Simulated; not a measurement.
**Hg (R-3m, No. 166, 1 atoms in the cell): bulk modulus B0 by level of theory**

No measured value is used here.

```tsv
level (code)	value (GPa)	cell (Å³/atom)
PBE	12.5	29.61
PBE+SOC	22.4	28.00
PBEsol	29.3	23.94
PBE-D3(BJ)	20.6	25.15
PBE-D4	19.8	25.31
PBEsol-D3(BJ)	52.4	21.85
rVV10	21.1	28.96
```

Density-functional levels without +SOC have no spin–orbit coupling. PBE, PBE+SOC, PBEsol, PBE-D3(BJ), PBE-D4, PBEsol-D3(BJ), rVV10: the relaxation could not lower the start's symmetry, so the cell can be a saddle point above a distorted one. Each level is taken at its own relaxed cell, and the shape was relaxed at each volume of the fit. The shapes differ widely: in the hexagonal setting, PBE, PBE+SOC and rVV10 end at a = 4.15 to 4.22 Å and c = 5.44 to 5.86 Å, the other levels at a = 3.33 to 3.64 Å and c = 6.51 to 6.84 Å. Differences in B0 therefore mix the level with the shape. The fits of PBE, PBEsol and rVV10 give abnormal pressure derivatives B′ (1.3, 16.9 and −1.5), so their B0 are rough. The program's density-functional and Hartree–Fock values are scalar-relativistic unless marked +SOC, with PAW data made under PBE.

The program is an electronic-structure code.
